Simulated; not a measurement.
Consider the following.

End structure of a slab of composition InSe (8 atoms a cell, 14.1 Å from the lowest to the highest atom), a constructed model, named by its composition alone, at the in-plane lattice given:

```xyz
8
Lattice="4.2175 0.0000 0.0000 -2.1088 3.6525 0.0000 0.0000 0.0000 32.0000" Properties=species:S:1:pos:R:3 pbc="T T T"
In     2.1088     1.2175     9.3799
In     2.1088     1.2175    12.1892
Se     0.0000     2.4350     8.1938
Se     0.0000     2.4350    13.3772
In     2.1088     1.2175    18.3234
In     2.1088     1.2175    21.1327
Se     0.0000     2.4350    17.1354
Se     0.0000     2.4350    22.3187
```

Slab: 8 atoms; k 6x6x1, smearing 0.025 eV, dipole-corrected; all atoms relaxed; symmetry of the start imposed; no spin, no spin-orbit, no U.

### Question
Estimate the highest filled level below the top vacuum level that PBE with D3(BJ) dispersion returns for this input.

### Answer
5.55 eV

### Question
Give the gap of the slab on its k-mesh at the level PBE with D3(BJ) dispersion.

### Answer
0.50 eV
